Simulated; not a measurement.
Take AlN (space group P6_3/mmc, No. 194; a = 3.302 Å, c = 4.141 Å; a cell from a computed database, its experimental status unchecked) as the base. Axes: x lies along a and z along c of the hexagonal cell.

Levels (PAW): PBEsol (420 eV, spin-orbit coupling left out); HSE06 (420 eV, scalar-relativistic without spin-orbit coupling).

Its gap is 3.32 eV with PBEsol and 4.69 eV with HSE06.

It is then changed as follows: the cell is stretched by 0.91 % along x with no lateral relaxation, atoms relaxed at fixed cell.

With PBEsol the gap becomes 3.27 eV.

Q: If the HSE06 correction stayed the same, what would the HSE06 gap be, and what does the HSE06 run give?

A: A rigid correction of +1.37 eV gives 4.64 eV. The HSE06 run gives 4.63 eV, so the two effects roughly add.

Single points use the geometry relaxed with PBEsol. The cells carry an imposed strain or load. Stability against distortions was not tested. This is not the structure that AlN has at room temperature and ambient pressure.
